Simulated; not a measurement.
ZnF2, response to strain

Base system: ZnF₂ in the rutile structure (space group P4_2/mnm, No. 136; a = 4.717 Å, c = 3.129 Å). Axes: x, y, z lie along a, b, c of the conventional cell.

Strains are applied to the cell and any free atomic positions relax.

Level of theory: PBEsol (PAW, without spin-orbit coupling).

Notes on the quantities. energy relative to the base: free energy F; pressure: mean of the normal stresses, compression positive.

```tsv
change	energy relative to the base	shortest interatomic distance	band gap	pressure
base	0 meV/atom	202.7 pm	3.45 eV	0.00 GPa
tensor shear ε_xz = +1.67 %	+1.4 meV/atom	202.5 pm	3.45 eV	0.04 GPa
tensor shear ε_xz = +2.00 %	+2.0 meV/atom	202.2 pm	3.44 eV	0.06 GPa
tensor shear ε_xz = +0.33 %	0.0 meV/atom	202.7 pm	3.45 eV	0.01 GPa
tensor shear ε_xz = +1.00 %	+0.5 meV/atom	202.7 pm	3.45 eV	0.02 GPa
tensor shear ε_xz = +0.67 %	+0.2 meV/atom	202.7 pm	3.45 eV	0.01 GPa
tensor shear ε_xz = +1.33 %	___	202.7 pm	3.45 eV	0.03 GPa
```

Q: Some entries are withheld; estimate them.

A: 
- tensor shear ε_xz = +1.33 %, energy relative to the base: +0.9 meV/atom

No phonon test of stability was made.
